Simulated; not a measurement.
# TiB2 under a change: uniaxial strain ε_xx = +1.00 %

The parent structure is TiB2 (space group P6/mmm, No. 191; a = 3.032 Å, c = 3.224 Å; relaxed with 0.1 eV smearing). Axes: x lies along a and z along c of the hexagonal cell.

One thing is altered: uniaxial strain ε_xx = +1.00 %, all other strain components held at zero, atoms relaxed at fixed cell.

Computed with PBE/PAW, no spin-orbit coupling. k-mesh 22×22×18 (Γ-centred); smearing 0.1 eV (Fermi–Dirac).

- Volume per atom = 8.64 Å³ (base 8.56 Å³)
- Space group = Cmmm (No. 65) (base P6/mmm (No. 191))
- Shortest interatomic distance = 1.753 Å (base 1.751 Å)
- Energy relative to the base (free energy F) = +1.7 meV/atom
- Pressure (mean of the normal stresses, compression positive) = -2.6 GPa (base 0.0 GPa)
- Band gap = zero (base zero)
- Stress (xx, yy, zz, yz, xz, xy; compression positive) = (-6.3, -0.6, -1.0, 0.0, 0.0, 0.0) GPa

Cost of the whole job for the changed cell (relaxation, final SCF and bands): roughly 30 core-seconds.

Whether these cells are dynamically stable was not tested. The final runs are not spin-polarised.
